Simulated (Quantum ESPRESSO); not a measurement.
The steps of a band-structure calculation for Mg6BiB (Amm2, 8 atoms in the cell) with Quantum ESPRESSO.

Method of the run: PBEsol, PseudoDojo standard norm-conserving (PBESOL) pseudopotentials (plane waves; Quantum ESPRESSO 7.5).

Step 1 (scf):

```fortran
&control
 calculation = 'scf'
 prefix = 'run'
 outdir = './tmp/'
 pseudo_dir = './'
 tprnfor = .true.
 tstress = .true.
/
&system
 ibrav = 0
 nat = 8
 ntyp = 3
 ecutwfc = 85
 occupations = 'smearing'
 smearing = 'mp'
 degauss = 0.0073499
/
&electrons
 conv_thr = 1.0d-10
/
ATOMIC_SPECIES
Mg    24.3050  Mg.upf
B     10.8100  B.upf
Bi   208.9804  Bi.upf
ATOMIC_POSITIONS angstrom
Mg    1.920615500   -2.090656795    6.537597817
Mg    1.920615500    2.090656795    6.537597817
Mg    0.000000000   -2.888416554    3.868514899
Mg    0.000000000    2.888416554    3.868514899
Mg    0.000000000    0.000000000    6.411954609
Mg    0.000000000    0.000000000    1.522601297
B     1.920615500    0.000000000    7.847992696
Bi    1.920615500    0.000000000    3.902633965
K_POINTS automatic
2 2 2  0 0 0
CELL_PARAMETERS angstrom
   3.841231000     0.000000000     0.000000000
   0.000000000     4.341786000     5.062176000
   0.000000000    -4.341786000     5.062176000
```

Step 2 (bands):

```fortran
&control
 calculation = 'bands'
 prefix = 'run'
 outdir = './tmp/'
 pseudo_dir = './'
 verbosity = 'high'
/
&system
 ibrav = 0
 nat = 8
 ntyp = 3
 ecutwfc = 85
 occupations = 'smearing'
 smearing = 'mp'
 degauss = 0.0073499
 nbnd = 49
/
&electrons
 conv_thr = 1.0d-10
 startingwfc = 'random'
 diago_thr_init = 1.0d-6
/
ATOMIC_SPECIES
Mg    24.3050  Mg.upf
B     10.8100  B.upf
Bi   208.9804  Bi.upf
ATOMIC_POSITIONS angstrom
Mg    1.920615500   -2.090656795    6.537597817
Mg    1.920615500    2.090656795    6.537597817
Mg    0.000000000   -2.888416554    3.868514899
Mg    0.000000000    2.888416554    3.868514899
Mg    0.000000000    0.000000000    6.411954609
Mg    0.000000000    0.000000000    1.522601297
B     1.920615500    0.000000000    7.847992696
Bi    1.920615500    0.000000000    3.902633965
K_POINTS crystal_b
14
  0.00000000   0.00000000   0.00000000   6  ! G
  0.00000000   0.43390873  -0.43390873   4  ! X
  0.00000000   0.00000000  -0.50000000   8  ! S
 -0.50000000   0.00000000  -0.50000000   4  ! R
 -0.50000000   0.43390873  -0.43390873   6  ! A
 -0.50000000   0.00000000   0.00000000   8  ! Z
  0.00000000   0.00000000   0.00000000   6  ! G
  0.00000000  -0.50000000  -0.50000000   2  ! Y
  0.00000000  -0.43390873  -0.56609127   8  ! X1
 -0.50000000  -0.43390873  -0.56609127   2  ! A1
 -0.50000000  -0.50000000  -0.50000000   8  ! T
  0.00000000  -0.50000000  -0.50000000   1  ! Y
 -0.50000000   0.00000000   0.00000000   6  ! Z
 -0.50000000  -0.50000000  -0.50000000   1  ! T
CELL_PARAMETERS angstrom
   3.841231000     0.000000000     0.000000000
   0.000000000     4.341786000     5.062176000
   0.000000000    -4.341786000     5.062176000
```

Step 3 (bands.x):

```fortran
&bands
 prefix = 'run'
 outdir = './tmp/'
 filband = 'bands.dat'
 lsym = .false.
/
```

Output of bands (abridged):

```
     Atomic positions and unit cell read from directory:
     ./tmp/run.save/

     Message from routine setup:
     using ibrav=0 with symmetry is DISCOURAGED, use correct ibrav instead
     G-vector sticks info
     --------------------
     sticks:   dense  smooth     PW     G-vecs:    dense   smooth      PW
     Sum        2471    2471    697               120683   120683   17935

     bravais-lattice index     =            0
   [... lines left out ...]
     unit-cell volume          =    1139.4694 (a.u.)^3
   [... lines left out ...]

     The potential is recalculated from file :
     ./tmp/run.save/charge-density

     Band Structure Calculation
     Davidson diagonalization with overlap

     ethr =  1.00E-06,  avg # of iterations = 28.8

     End of band structure calculation

          k = 0.0000 0.0000 0.0000 ( 15089 PWs)   bands (ev):

   -68.7930 -68.5046 -68.5028 -68.3627 -68.3626 -68.2240 -35.7801 -35.7771
   -35.7286 -35.5043 -35.4841 -35.4585 -35.4525 -35.4352 -35.4328 -35.3702
   -35.3688 -35.3338 -35.3326 -35.3036 -35.3005 -35.2411 -35.2223 -35.1475
   -16.0474 -16.0098 -15.9282 -15.8483 -15.8483  -4.6986  -0.5046   2.1795
     2.6287   3.4495   3.9871   4.6993   5.9362   6.8421   7.2851   7.8194
     9.7599  10.6416  11.0044  11.0692  11.6307  11.8031  11.9917  12.1227
    12.8498

          k = 0.0000 0.0640 0.0000 ( 15074 PWs)   bands (ev):

   -68.7930 -68.5046 -68.5028 -68.3627 -68.3626 -68.2240 -35.7801 -35.7771
   -35.7286 -35.5043 -35.4841 -35.4584 -35.4525 -35.4352 -35.4328 -35.3703
   -35.3687 -35.3339 -35.3325 -35.3037 -35.3005 -35.2411 -35.2223 -35.1475
   -16.0474 -16.0098 -15.9282 -15.8483 -15.8483  -4.6945  -0.5232   2.0246
     2.7421   3.6150   4.0024   4.7348   5.5855   6.8609   7.7413   7.7946
     9.7640  10.5281  10.6199  10.8451  11.6472  11.7232  11.7549  12.3852
    12.8968

   [... 68 blocks of this kind left out ...]
```

Output of bands.x (abridged):

```
     Reading xml data from directory:

     ./tmp/run.save/

     G-vector sticks info
     --------------------
     sticks:   dense  smooth     PW     G-vecs:    dense   smooth      PW
     Sum        2471    2471    697               120683   120683   17935

     Reading collected, re-writing distributed wavefunctions
     high-symmetry point:  0.0000 0.0000 0.0000   x coordinate   0.0000
     high-symmetry point:  0.0000 0.3839 0.0000   x coordinate   0.3839
     high-symmetry point:  0.0000 0.2212-0.1897   x coordinate   0.6338
     high-symmetry point: -0.5000 0.2212-0.1897   x coordinate   1.1338
     high-symmetry point: -0.5000 0.3839 0.0000   x coordinate   1.3837
     high-symmetry point: -0.5000 0.0000 0.0000   x coordinate   1.7676
   [... 3 lines left out ...]
     high-symmetry point: -0.5000 0.0585-0.3794   x coordinate   3.2055
     high-symmetry point: -0.5000 0.0000-0.3794   x coordinate   3.2640
     high-symmetry point:  0.0000 0.0000-0.3794   x coordinate   3.7640
     high-symmetry point: -0.5000 0.0000 0.0000   x coordinate   3.7640
     high-symmetry point: -0.5000 0.0000-0.3794   x coordinate   4.1434

     Plottable bands (eV) written to file bands.dat.gnu
     Bands written to file bands.dat

   JOB DONE.
```

The starting cell comes from a database of computed structures (which also holds hypothetical and non-ambient phases and stackings), without a prior relaxation at this level. Its lattice was rescaled by a random factor within 2.5 % of one. Spin-orbit coupling is off. The 2×2×2 mesh of the scf step is coarse for this metal, above all along the short 3.84 Å axis, so the density and the band energies that follow from it aren't converged with k-points.
